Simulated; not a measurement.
Start of a relaxation of wurtzite ZnS, (0001) cell, strained to CdS +3.0% (ZnS held in this type, which need not be the stable form; held in plane at the lattice of CdS strained by +3 %):

```
CELL_PARAMETERS angstrom
      4.32218     0.00000     0.00000
     -2.16109     3.74312     0.00000
      0.00000     0.00000     5.74358
ATOMIC_POSITIONS crystal
  Zn 0.33333 0.66667 0.00000
  S  0.33333 0.66667 0.37600
  Zn 0.66667 0.33333 0.50000
  S  0.66667 0.33333 0.87600
```

Level of theory: PBE (plane waves to 420 eV, PAW). Spin–orbit coupling is left out. Its k-point mesh 9×9×6, Fermi–Dirac width 0.01 eV.

Held fixed: cell quantities a, b, angles; free forces relaxed under 0.01 eV/Å.

**Question.** What does it relax into, and how much energy is released?

**Answer.** The energy falls by 0.224 eV, and the end has space group P6_3mc, which the start had and the run cannot lower.

```
CELL_PARAMETERS angstrom
      4.32218     0.00000     0.00000
     -2.16109     3.74312     0.00000
      0.00000     0.00000     5.89948
ATOMIC_POSITIONS crystal
  Zn 0.33333 0.66667 0.98910
  S  0.33333 0.66667 0.38690
  Zn 0.66667 0.33333 0.48910
  S  0.66667 0.33333 0.88690
```
